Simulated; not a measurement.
**Response to strain in K2Te**

Start from K2Te in the anti-fluorite structure (space group Fm-3m, No. 225).

```
CELL_PARAMETERS angstrom
      0.00000     4.04545     4.04545
      4.04545     0.00000     4.04545
      4.04545     4.04545     0.00000
ATOMIC_POSITIONS crystal
  K  0.25000 0.25000 0.25000
  K  0.75000 0.75000 0.75000
  Te 0.00000 0.00000 0.00000
```

Cartesian axes are those of the cell as printed.

Strains are applied to the cell and any free atomic positions relax; under biaxial strain the out-of-plane vector relaxes too.

Method: PBEsol, spin-orbit coupling left out.

Notes on the quantities. in-plane stress: mean in-plane stress (compression positive); energy relative to the base: free energy F.

```json
[
 {"variant": "base", "in-plane stress": "–", "smallest direct gap": "2.23 eV", "out-of-plane strain": "–", "energy relative to the base": "0 meV/atom"},
 {"variant": "biaxial strain −2.50 %, plane normal [111], relaxed out of plane", "in-plane stress": "+0.7 GPa", "smallest direct gap": "2.26 eV", "out-of-plane strain": "+2.15 %", "energy relative to the base": "+4.5 meV/atom"},
 {"variant": "biaxial strain −1.67 %, plane normal [111], relaxed out of plane", "in-plane stress": "+0.4 GPa", "smallest direct gap": "2.25 eV", "out-of-plane strain": "+1.43 %", "energy relative to the base": "+2.0 meV/atom"},
 {"variant": "biaxial strain −0.42 %, plane normal [111], relaxed out of plane", "in-plane stress": "+0.1 GPa", "smallest direct gap": "2.24 eV", "out-of-plane strain": "+0.37 %", "energy relative to the base": "+0.1 meV/atom"},
 {"variant": "biaxial strain +0.42 %, plane normal [111], relaxed out of plane", "in-plane stress": "-0.1 GPa", "smallest direct gap": "2.21 eV", "out-of-plane strain": "-0.30 %", "energy relative to the base": "+0.1 meV/atom"},
 {"variant": "biaxial strain +0.83 %, plane normal [111], relaxed out of plane", "in-plane stress": "-0.2 GPa", "smallest direct gap": "2.18 eV", "out-of-plane strain": "-0.64 %", "energy relative to the base": "+0.4 meV/atom"},
 {"variant": "biaxial strain +1.25 %, plane normal [111], relaxed out of plane", "in-plane stress": "-0.3 GPa", "smallest direct gap": "2.16 eV", "out-of-plane strain": "-0.98 %", "energy relative to the base": "+1.0 meV/atom"},
 {"variant": "biaxial strain +1.67 %, plane normal [111], relaxed out of plane", "in-plane stress": "-0.4 GPa", "smallest direct gap": "2.14 eV", "out-of-plane strain": "-1.35 %", "energy relative to the base": "+1.8 meV/atom"},
 {"variant": "biaxial strain +2.08 %, plane normal [111], relaxed out of plane", "in-plane stress": "-0.5 GPa", "smallest direct gap": "2.11 eV", "out-of-plane strain": "-1.64 %", "energy relative to the base": "+2.8 meV/atom"},
 {"variant": "biaxial strain +2.50 %, plane normal [111], relaxed out of plane", "in-plane stress": "-0.6 GPa", "smallest direct gap": "2.09 eV", "out-of-plane strain": "-2.01 %", "energy relative to the base": "+4.0 meV/atom"}
]
```

With Te present, leaving out spin-orbit coupling can change the band edges. No phonon test of stability was made.
